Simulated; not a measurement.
**One system, several functionals: LiCl (rock salt), {111} plane, cut in the gap of 1.49 Å between Cl and Li layers, slip along 1/2<110>**

Plane waves (420 eV; r2SCAN 500 eV), PAW. Every level runs on PBE's geometry and lattice, references too; where a level's own lattice differs, its energies carry a bias. One fault in a tilted cell, atoms relaxed along the normal alone, height held. The relaxation kept the symmetry of its start, so a lower minimum of less symmetry isn't excluded. Γ-centred 8×8×2 mesh, Fermi-Dirac smearing of 0.05 eV. Scalar-relativistic, no spin-orbit coupling.

| level | highest fault energy of the shifts 1/6, 1/3, 1/2 and 2/3 (J/m²) | pressure of the bulk reference at PBE's lattice (GPa) | cost of a single point against PBEsol's (rough) |
|---|---|---|---|
| LDA | (withheld) | (withheld) | 0.9 |
| PBEsol | 0.32 | -1.6 | 1 |
| PBE | 0.33 | 0.0 | like PBEsol |
| r2SCAN | 0.37 | (withheld) | 2 |

Q: What belongs in the gaps?

A: 
- LDA, highest fault energy of the shifts 1/6, 1/3, 1/2 and 2/3 (J/m²): 0.26
- LDA, pressure of the bulk reference at PBE's lattice (GPa): -3.5
- r2SCAN, pressure of the bulk reference at PBE's lattice (GPa): -0.7
